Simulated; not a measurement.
Cell and atoms of amorphous Si64:

```xyz
64
Lattice="11.1685 0.0579 -0.2749 0.0579 11.0107 0.1316 -0.2749 0.1316 10.9241" Properties=species:S:1:pos:R:3 pbc="T T T"
Si     8.4157     0.7673     5.7824
Si     9.2602     1.3056     3.6861
Si     6.7277     3.4311     2.4325
Si     7.6829     1.2595     1.8684
Si     1.9747     7.7358     9.2800
Si     1.4983     2.9241     1.2098
Si    10.1317    10.2431     0.7326
Si     4.7147    10.1996     0.1229
Si     6.9088     8.0320     6.5585
Si     4.3388     1.8585     9.9001
Si     2.6382     0.9908     5.9607
Si     9.1718     7.8800     7.2441
Si     5.1912    10.4899     4.2500
Si     8.8033     4.4647     6.3223
Si     2.5415     4.2326     8.2612
Si     7.0422    10.0392     2.8480
Si     2.7842     3.9032    10.6339
Si     0.5546     4.0299     4.9756
Si     6.9070     5.7592     5.8695
Si     2.4522     9.8851     0.9957
Si     7.3670    10.3781     9.0644
Si     3.5246     8.6304     7.7414
Si    10.1241     7.8205     4.9254
Si    10.7664     5.8289     5.9717
Si     6.2643     8.6557     1.1101
Si     9.7857     7.6599     9.5746
Si    10.6475     6.1063     1.9060
Si    11.0323    10.9322     2.8996
Si     8.0916     8.9246    10.8135
Si     0.3787     9.3555    10.3429
Si     1.3734     2.7653     6.8099
Si     6.2039     3.5801     9.5406
Si     8.6751     4.9075     2.4958
Si     7.5632     1.7048     9.2346
Si     1.3284     4.6391     2.8496
Si     4.5618     1.2190     7.2590
Si     9.1323    10.1840     7.4628
Si     0.7040     9.1890     4.6198
Si     4.2330     8.3312     4.2762
Si     5.2539     3.4729     0.5956
Si     3.5662     6.8329     6.0751
Si     9.5004     3.5702     4.2261
Si     9.3040     1.4710     0.1055
Si     5.2077     7.0148     2.5510
Si     5.1892     2.9220     4.2318
Si     4.7014     3.5337     7.7697
Si     1.5944     6.2817     7.4389
Si     5.1732     1.1097     1.4276
Si     8.8857     2.3967     7.4130
Si     7.9173     8.4340     4.3977
Si     5.0245    10.2493     8.6968
Si     6.1249     1.0972     5.5242
Si     1.7168     9.9673     6.6994
Si    10.6364     3.2645    10.3494
Si     1.9463     6.1099    10.9377
Si     2.2662     8.4750     2.9541
Si    -0.1164     2.0655     8.5015
Si     1.8199     0.8114     2.1230
Si    10.7394     5.7146    10.5713
Si     4.8371     4.7587     5.7906
Si     0.1475    10.7149     8.4183
Si     7.1827     6.3167     3.5917
Si     3.5529     1.1827     3.7117
Si     2.8834     6.3205     2.2450
```

The numbers are results of PBE, scalar-relativistic without spin-orbit coupling (plane waves to 420 eV, PAW), not measurements.

The cell was made by melting and quenching with the CHGNet potential and then relaxed with DFT. The hot cell started wider than the set density and was brought back towards it in steps. It is the lowest in DFT energy of 2 quenches. It is a model cell: composition and starting density were chosen by hand, and all elements were melted together. No dispersion term was used. A short ab initio anneal came between quench and relaxation. Its density started from a set value of 2.17 and ended at 2.22 g/cm³. Cooling (nominally 120 K/ps over its main leg) ran many orders faster than in experiment, which tends to leave more defects and strain. Values belong to this one cell and scatter from quench to quench. Volume and shape were free in the relaxation. On a 2×2×2 Γ-centred mesh force components of up to 0.18 eV/Å stay, since the relaxation ran on one k-point at (1/4, 1/4, 1/4).

Bonds are counted up to Si-Si 2.68 Å.

Question: Give the coordination numbers, mean bond lengths and angles.

Answer: 
| Item | Result |
|---|---|
| Mean coordination of Si | 4.03 (2 with 3, 58 with 4, 4 with 5) |
| Mean Si-Si bond | 2.395 Å (spread 0.062 Å, 129 counted) |
| Bond angle at Si | mean 106.8°, spread 17.0° |

Question: Which atoms depart from the most common coordination of their element?

Answer: Si4 has 5 (Si43 2.40 Å, Si2 2.41 Å, Si3 2.44 Å, Si16 2.49 Å, Si48 2.55 Å); Si9 has 3 (Si12 2.37 Å, Si19 2.37 Å, Si50 2.42 Å); Si17 has 5 (Si6 2.32 Å, Si55 2.38 Å, Si40 2.39 Å, Si15 2.41 Å, Si10 2.67 Å); Si27 has 3 (Si59 2.35 Å, Si33 2.38 Å, Si35 2.42 Å); Si30 has 5 (Si61 2.37 Å, Si20 2.48 Å, Si5 2.51 Å, Si7 2.51 Å, Si26 2.53 Å); Si40 has 5 (Si32 2.33 Å, Si3 2.36 Å, Si17 2.39 Å, Si10 2.47 Å, Si48 2.51 Å).

Question: What Bader charges do the atoms carry, from a run on one k-point at (1/4, 1/4, 1/4)?

Answer: Means (range): Si +0.00 e (-0.14 to +0.09).
```csv
atom,charge (e)
Si1,-0.02
Si2,+0.01
Si3,+0.09
Si4,-0.14
Si5,-0.02
Si6,+0.06
Si7,+0.01
Si8,+0.00
Si9,+0.07
Si10,+0.05
Si11,-0.01
Si12,-0.07
Si13,-0.04
Si14,-0.03
Si15,-0.03
Si16,+0.00
Si17,-0.00
Si18,-0.07
Si19,+0.00
Si20,+0.04
Si21,+0.02
Si22,+0.06
Si23,-0.07
Si24,+0.07
Si25,+0.03
Si26,+0.04
Si27,+0.06
Si28,+0.02
Si29,+0.03
Si30,-0.02
Si31,-0.01
Si32,-0.06
Si33,+0.01
Si34,+0.00
Si35,+0.02
Si36,-0.05
Si37,-0.01
Si38,+0.07
Si39,-0.02
Si40,-0.08
Si41,+0.04
Si42,-0.02
Si43,-0.03
Si44,-0.02
Si45,+0.04
Si46,+0.04
Si47,+0.01
Si48,-0.02
Si49,+0.00
Si50,+0.02
Si51,+0.01
Si52,-0.06
Si53,-0.01
Si54,+0.03
Si55,-0.03
Si56,-0.05
Si57,+0.01
Si58,+0.01
Si59,-0.00
Si60,-0.01
Si61,+0.02
Si62,-0.06
Si63,+0.05
Si64,+0.01
```
